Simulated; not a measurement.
Pressure series in TiCo2

The parent structure is TiCo$_{2}$ in the cubic Laves (MgCu2 type) structure (space group Fd-3m, No. 227; non-magnetic).

TiCo2 is taken in the cubic space group Fd-3m, origin choice 1 (No. 227), the cubic Laves (MgCu2 type) structure, Pearson symbol cF24. Cell: a = 6.5532 Å, b = 6.5532 Å, c = 6.5532 Å, α = 90.00°, β = 90.00°, γ = 90.00°. Ti on 8b is surrounded by 12 Co at 2.717 Å and 4 Ti at 2.838 Å. Co on 16c is coordinated by 6 Co at 2.317 Å and 6 Ti at 2.717 Å. (Neighbours: up to the widest gap in distance over summed covalent radii, below 1.35, at either atom.)
(The calculation used a cell of 6 atoms; values per cell refer to that cell.)

Cell and atoms are relaxed at each pressure.

All numbers come from PBEsol (PAW, no spin-orbit coupling).

Notes on the quantities. enthalpy: H = E + PV relative to the base's energy.

| variant | enthalpy | shortest interatomic distance |
|---|---|---|
| base | – | 2.317 Å |
| pressure −2 GPa | -0.15 eV/atom | 2.324 Å |
| pressure −1 GPa | -0.07 eV/atom | 2.320 Å |
| pressure 0.3 GPa | +0.02 eV/atom | 2.316 Å |
| pressure 0.7 GPa | +0.05 eV/atom | 2.315 Å |
| pressure 1.5 GPa | +0.11 eV/atom | … |
| pressure 3 GPa | +0.22 eV/atom | 2.307 Å |
| pressure 5 GPa | +0.36 eV/atom | 2.301 Å |
| pressure 7.5 GPa | +0.54 eV/atom | 2.294 Å |
| pressure 10 GPa | +0.72 eV/atom | 2.286 Å |

**Question.** Some entries are withheld; estimate them.

**Answer.** 
- pressure 1.5 GPa, shortest interatomic distance: 2.312 Å

Load acts through the strain it causes; cell and atoms are relaxed under it. Whether these cells are dynamically stable was not tested. Competing high-pressure phases were not computed. Starting moments died away, wholly or in part, for the base; another magnetic solution may exist. All final runs are without spin polarisation.
